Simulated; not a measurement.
Results of PBEsol+SOC (PAW) for CdS (Fm-3m, No. 225, 2 atoms in the cell; start mp-370; high-pressure phase).

Run with plane-wave cutoff 520 eV, 12×12×12 k mesh, Fermi–Dirac smearing 0.01 eV, PAW data made under PBE.

Cell (relaxed with PBEsol):

```cif
data_Cd4S4
_chemical_formula_sum 'Cd4 S4'
_space_group_name_H-M_alt 'Fm-3m'
_space_group_IT_number 225
_space_group_name_Hall '-F 4 2 3'
_cell_length_a 5.39705
_cell_length_b 5.39705
_cell_length_c 5.39705
_cell_angle_alpha 90.000
_cell_angle_beta 90.000
_cell_angle_gamma 90.000
loop_
_atom_site_label
_atom_site_type_symbol
_atom_site_symmetry_multiplicity
_atom_site_Wyckoff_symbol
_atom_site_fract_x
_atom_site_fract_y
_atom_site_fract_z
_atom_site_occupancy
Cd1 Cd 4 a 0.00000 0.00000 0.00000 1
S1 S 4 b 0.50000 0.50000 0.50000 1
```
(The calculation used a cell of 2 atoms; values per cell refer to that cell.)

Q: Give the computed band gap and smallest direct gap on the k points sampled.

A: 
band gap: 0.12 eV (indirect)
smallest direct gap on the k points sampled: 1.80 eV

Computing time: very roughly 30 core-seconds.

A start named mp-… is a Materials Project structure, which need not be a measured phase.

The program is an electronic-structure code.
